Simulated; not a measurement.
SrO under load (space group R-3m), PBE, rigid bands. Condition of this run: biaxial stress in (111) of -3.6 GPa (compression positive) (the target of the relaxation). Band gap 3.26 eV, N_c = 3.40e19 cm⁻³ and N_v = 7.15e19 cm⁻³ at 300 K, conductivity masses of 0.527 mₑ (electrons) and 1.59 mₑ (holes). Take k_BT = 0.02585 eV.

**Question.** Find the intrinsic carrier density and the intrinsic Fermi level.

**Answer.** n_i = √(N_c N_v) exp(−E_g/2k_BT) = 4.93e19 × exp(−63.05) = 2.0e-8 cm⁻³. The level lies (k_BT/2) ln(N_v/N_c) = 10 meV from mid-gap (positive towards the conduction band). Each 0.1 eV added to the gap lowers n_i by a factor of 6.9.

**Question.** A film of it is 2 nm thick. Estimate the confinement energies in an infinite well.

**Answer.** ħ²π²/(2m t²) = 0.376 eV·nm²/(m/mₑ × t²) gives 178 meV for electrons and 59.1 meV for holes, so the gap would widen to about 3.50 eV. Finite barriers and nonparabolic bands lower this, and with several valleys or bands the heaviest mass along the normal sets the lowest level, not this average.

**Question.** What thermal injection velocity √(2k_BT/πm) limits a ballistic channel?

**Answer.** 7.41e6 cm/s for electrons and 4.27e6 cm/s for holes, a ratio of √(m_h/m_e) = 1.74, for dilute carriers.

Rigid bands with the computed gap; masses take one relaxation time for all states. Spin-orbit coupling is left out; where it splits the top of the valence band, N_v and the p-type Seebeck coefficient come out somewhat high without it. Geometry: cell and atoms relaxed with PBEsol.
